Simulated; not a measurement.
From total energies to the order of phases: HfO2 with two In and one O vacancy

Cells of 16 cation and 32 anion sites of HfO2, atoms and cell relaxed at PBE from the phase named, static lattice at 0 K. Energies are per cation site over the monoclinic cell of the same make-up. Metal guests replace cations. Two guests sit on neighbouring sites. A vacancy empties an O site next to the guests. Where both kinds of O site were run, the lower is taken. These are ordered model cells; other placings weren't searched. A relaxation keeps the symmetry of its start, so cells that end above P1 had no distortion open that lowers it, and may be saddles; none was kicked.

Plane-wave PAW runs of the program, PBE at 420 eV, r2SCAN at 500 eV on the PBE geometry, without spin–orbit coupling or a Hubbard term. No spin polarisation.

| phase | total energy of the cell, PBE (eV) | volume (Å³) | highest filled to lowest empty level, PBE (eV) | space group at the end |
|---|---|---|---|---|
| monoclinic | -248959.916 | 573.0 | 3.10 | P1 |
| polar orthorhombic | -248958.608 | 553.6 | 2.95 | P1 |
| antipolar orthorhombic | -248958.549 | 550.7 | 2.95 | P1 |
| tetragonal | -248957.657 | 550.7 | 2.87 | Cmm2 |

Give each phase's energy per cation site against the monoclinic cell, and name the lowest of the phases shown.


- polar orthorhombic: (-248958.608 − (-248959.916)) eV / 16 = +82 meV
- antipolar orthorhombic: (-248958.549 − (-248959.916)) eV / 16 = +85 meV
- tetragonal: (-248957.657 − (-248959.916)) eV / 16 = +141 meV

The monoclinic cell is the lowest of those shown, at 0 K; surfaces, strain and heat, which films add, aren't in these numbers. On the same geometries r2SCAN gives +66 meV (polar orthorhombic), +67 meV (antipolar orthorhombic), +126 meV (tetragonal).
